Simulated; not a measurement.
Abridged output:

```
Relaxation: its limit of steps is 50 (relax.max_steps)
Pseudopotential: V, paw, valence charge 13
Crystal: 1 atoms, lattice volume = 13.661 Å³
Basis set: ecut = 420 eV, 249 PW (Γ), exchange–correlation on 36×36×36 points (8 copies of the dense FFT grid, shifted against one another)
Bands: 11, of which v1, the nominal top of the filled ones, is band 7 counted from 1 (6 counted from 0)
Symmetry: 16 space group operations
k-points: 2176 of 29791
Functional: x = pbe(κ = 0.804, μ = 0.2195149727645171), c = pbe(β = 0.06672455060314922)
SCF iter   1: F=—  HF=-2912.688590 eV  |F-HF|=—  |Δ(HF+E_count)|=         —  Δρ=8.13e-2  dr2=8.54e-1  ethr=3.10e-3  ⟨swp⟩=4.0  Hψ=119210  notcnv=0
SCF iter   2: F=—  HF=-2912.487946 eV  |F-HF|=—  |Δ(HF+E_count)|=   2.01e-1  Δρ=4.83e-2  dr2=2.01e-1  ethr=3.10e-3  ⟨swp⟩=2.2  Hψ=64012  notcnv=0  defer=38
SCF 1 converged in 7 iterations: F = -2912.440087 eV  dr2 = 8.58e-11
relax step   1: F+E_penalty+E_count = -2912.44008658 eV  Δ(F+E_penalty+E_count) = +0.000e0 eV  max|allowed force component| = 0.000e0 eV/Å  Δτ_max = 0.0000 Å  (7 SCF iters, accepted)
SCF converged after 7 iterations
Free energy (F): -2912.440087 eV
Internal energy: -2912.382349 eV  (E = F + TS)
E sigma→0 (E₀):  -2912.411218 eV
Entropy (-TS):   -0.057737 eV (-57.737 meV/atom)
Fermi energy:    16.312121 eV
--- Forces (eV/Å), atoms counted from 1 ---
  atom   1  V      0.00000000     0.00000000     0.00000000
--- Stress (GPa, compression-positive) ---
       -3.346944      -0.000000       0.000000
       -0.000000      -1.750903      -0.000000
        0.000000      -0.000000      -1.750903
  P = ⅓ Tr σ = -2.2829 GPa (-22.829 kbar)
--- Relaxed structure (1 steps of the walk, 1 accepted, 0 SCFs on fresh bases) ---
  atoms:
    - { symbol: V, position: [0.0, 0.0, 0.0] }
```

### Question
What was computed, and what are the main results?

### Answer
V, 1 atom in the cell, with PBE, PAW, 420 eV (no spin-orbit coupling), earlier PAW set. The last SCF converged to F = -2912.440087 eV, or -2912.4401 eV per atom, at a pressure of -2.28 GPa. The total energy compares only with runs of the same code, potentials and settings.

The cells carry an imposed strain or load. Whether these cells are dynamically stable was not tested. The final runs are not spin-polarised. The cell was made from V in the bcc (W type) structure (space group Im-3m, No. 229) by this change: uniaxial strain ε_xx = +1.31 %.

Keys are those of the program.
